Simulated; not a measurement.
## NbN, element substitutions

Base system: NbN in the rock salt structure (space group Fm-3m, No. 225; a = 4.421 Å).

Each row replaces one element on all its sites; cell and atoms are relaxed.

Levels (PAW): PBE (420 eV, no spin-orbit coupling); r2SCAN (500 eV, no spin-orbit coupling).

The base cell above is that of PBE; each level relaxes its own structures.

```csv
case,"volume per atom, PBE","volume per atom, r2SCAN"
Nb → V,8.72 Å³,(withheld)
Nb → Zr,12.12 Å³,12.06 Å³
N → C,11.28 Å³,(withheld)
```

Task: Complete the table.

Result: 
- Nb → V, volume per atom, r2SCAN: 8.63 Å³
- N → C, volume per atom, r2SCAN: 11.25 Å³

PBE lies above r2SCAN in every row, by less than 0.1 Å³. They put the cases in the same order.

The magnetic state is the one reached from the starting moments; the real material's order can differ, and small cells can't hold many antiferromagnetic ones. Stability against distortions was not tested. VN was started with a moment on V: PBE lost it, while r2SCAN kept a small ferromagnetic one (0.36 μB per cell), so its two volumes belong to different magnetic states. Spin-polarised in the final run: r2SCAN VN; the other runs are not. An odd electron count without spin: ZrN and NbC.
